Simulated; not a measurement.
**Nb: response to strain**

The parent structure is Nb in the bcc (W type) structure (space group Im-3m, No. 229; relaxed with 0.1 eV smearing).

```xyz
1
Lattice="-1.6364 1.6364 1.6364 1.6364 -1.6364 1.6364 1.6364 1.6364 -1.6364" Properties=species:S:1:pos:R:3 pbc="T T T"
Nb     0.0000     0.0000     0.0000
```

Cartesian axes are those of the cell as printed.

Strains are applied to the cell and any free atomic positions relax; under biaxial strain the out-of-plane vector relaxes too.

The values are results of plane-wave PAW DFT at the PBEsol level (unnamed code 420 eV), no spin-orbit coupling, earlier PAW set, not measurements.

Candidates:
(a) biaxial strain −0.59 %, plane normal [001], relaxed out of plane
(b) uniaxial strain ε_zz = +2.39 %
(c) strain tensor (xx, yy, zz, yz, xz, xy) = (+0.19, −0.45, −0.89, +0.88, +0.05, +1.96) %
(d) uniaxial strain ε_yy = −1.13 %

Notes on the quantities. energy relative to the base: free energy F.

Order them by energy relative to the base, lowest first.

(a) biaxial strain −0.59 %, plane normal [001], relaxed out of plane (+1.0 meV/atom), (d) uniaxial strain ε_yy = −1.13 % (+1.9 meV/atom), (c) strain tensor (xx, yy, zz, yz, xz, xy) = (+0.19, −0.45, −0.89, +0.88, +0.05, +1.96) % (+3.4 meV/atom), (b) uniaxial strain ε_zz = +2.39 % (+7.9 meV/atom)

Stability against distortions was not tested. All final runs are without spin polarisation.
